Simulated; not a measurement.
Subject: the reaction energy. Reaction: Ag (fcc) + HBr (gas) → AgBr (rock salt) + 1/2 H2 (gas). A negative value means that the right-hand side lies lower.

AgBr (rock salt, Fm-3m), 2 atoms in the cell, k-point mesh 10×10×10 on the run's own vectors.
```cif
data_Ag4Br4
_chemical_formula_sum 'Ag4 Br4'
_space_group_name_H-M_alt 'Fm-3m'
_space_group_IT_number 225
_space_group_name_Hall '-F 4 2 3'
_cell_length_a 5.84222
_cell_length_b 5.84222
_cell_length_c 5.84222
_cell_angle_alpha 90.000
_cell_angle_beta 90.000
_cell_angle_gamma 90.000
loop_
_atom_site_label
_atom_site_type_symbol
_atom_site_symmetry_multiplicity
_atom_site_Wyckoff_symbol
_atom_site_fract_x
_atom_site_fract_y
_atom_site_fract_z
_atom_site_occupancy
Ag1 Ag 4 a 0.00000 0.00000 0.00000 1
Br1 Br 4 b 0.50000 0.50000 0.50000 1
```
(The calculation used a cell of 2 atoms; values per cell refer to that cell.)

Ag (fcc, Fm-3m), 1 atom in the cell, k-point mesh 26×26×26 on the run's own vectors. Conventional cell: a = 4.149 Å, b = 4.149 Å, c = 4.149 Å, α = 90.00°, β = 90.00°, γ = 90.00°.

An isolated H2 molecule (singlet) in a box of 11 × 11 × 13 Å.

An isolated HBr molecule (singlet) in a box of 11 × 11 × 13 Å.

All numbers come from an electronic-structure code, plane waves with PAW, its PAW set soft_1, cutoff 420 eV, 500 eV for r2SCAN. The structures are at rest with PBE; other levels are single points on them. HSE06 runs on coarser k-point meshes, mended by the PBE difference between the two meshes. Some cells are metallic or hold partly filled levels, where a hybrid on a coarse mesh is less sure. Neutral cells; Fermi-Dirac smearing of at most 0.10 eV in the solids, energies taken to zero width. The lattices are those relaxed with PBE, so at other levels the solids can be strained, which adds to the spread. A dispersion term (D3(BJ), or D4 for r2SCAN) was computed beside these levels and is taken off wherever the name lacks it. Space groups of crystals are read within 0.01 Å. Static lattices, no vibrational contributions.

Estimate the value that r2SCAN returns for this input.

-0.56 eV, for Ag (fcc) + HBr (gas) → AgBr (rock salt) + 1/2 H2 (gas).

What do the other levels give, and how wide is the spread?


```csv
Method,value (eV),less r2SCAN
HSE06,-0.50,0.06
```

The levels shown span 0.06 eV, from r2SCAN (-0.56) to HSE06 (-0.50).
